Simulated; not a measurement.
```
CELL_PARAMETERS angstrom
      4.27044     0.00000     0.00000
     -2.13522     3.69831     0.00000
      0.00000     0.00000    27.94667
ATOMIC_POSITIONS crystal
  Sr 0.00000 0.00000 0.00011
  Sr 0.66667 0.33333 0.12513
  Sr 0.33333 0.66667 0.24987
  Sr 0.00000 0.00000 0.37489
  Sr 0.33333 0.66667 0.49990
  Sr 0.66667 0.33333 0.62487
  Sr 0.33333 0.66667 0.75013
  Sr 0.66667 0.33333 0.87510
```

Method: PBE (plane waves to 420 eV, PAW). Scalar-relativistic, without spin–orbit coupling. Its k-point mesh 27×27×6, Fermi–Dirac width 0.1 eV.

### Question
Which polytype is this, and how does it compare with the cubic form?

### Answer
Sr 8H (hcchchhc), stacking ACBABCBC, hexagonality 50 %, space group P-3m1 (a stacking that need not occur in nature); +2 meV/atom against 3C, layer spacing over a = 0.8180 (ideal 0.8165).
